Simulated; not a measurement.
Input:

```
CELL_PARAMETERS angstrom
      0.00000     2.75299     2.69793
      2.75299     0.00000     2.69793
      2.75299     2.75299     0.00000
ATOMIC_POSITIONS crystal
  Ga 0.00000 0.00000 0.00000
  P  0.25000 0.25000 0.25000
```

No spin polarisation.

Calculations: plane-wave PAW DFT at the PBE level (unnamed code 420 eV), spin-orbit coupling left out. Settings: 10×10×10 k-points, 0.05 eV Fermi–Dirac smearing.

Question: What smallest direct gap does the calculation give?

Answer: 1.67 eV.

Question: What is the computed stress (xx, yy, zz, yz, xz, xy; compression positive)?

Answer: (1.15, 1.15, 2.57, 0.00, 0.00, 0.00) GPa.

Question: What is the computed band gap?

Answer: 1.42 eV.

The cells carry an imposed strain or load. Whether these cells are dynamically stable was not tested. The cell was made from GaP in the zinc blende structure (space group F-43m, No. 216) by this change: uniaxial strain ε_zz = −2.00 %.
